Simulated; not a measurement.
Consider PbO$_{2}$ in the rutile structure (space group P4_2/mnm, No. 136; a = 4.998 Å, c = 3.411 Å). Axes: x, y, z lie along a, b, c of the conventional cell.

Level of theory: plane-wave PAW DFT at the PBEsol level (unnamed code 420 eV), without spin-orbit coupling.

Perturbation: an isotropic linear strain of +1.20 %, atoms relaxed at fixed cell.

Question: Predict the stress tensor and what it implies for the stiffness.

Answer: Stress of the strained cell less that of the base (GPa, compression positive):
```
   -4.0     0.0     0.0
    0.0    -4.0     0.0
    0.0     0.0    -5.5
```

Then B = −ΔP/(ΔV/V₀) with ΔV/V₀ = 0.0364 gives secant stiffness values (nonlinear terms included at this strain): B (at held cell shape, above the free-shape value) ≈ 123 GPa.

As a check, the harmonic strain energy −½ V₀ Δσ:ε is 7.1 meV/atom; the computed energy rise is 7.5 meV/atom.

Whether these cells are dynamically stable was not tested. All final runs are without spin polarisation.
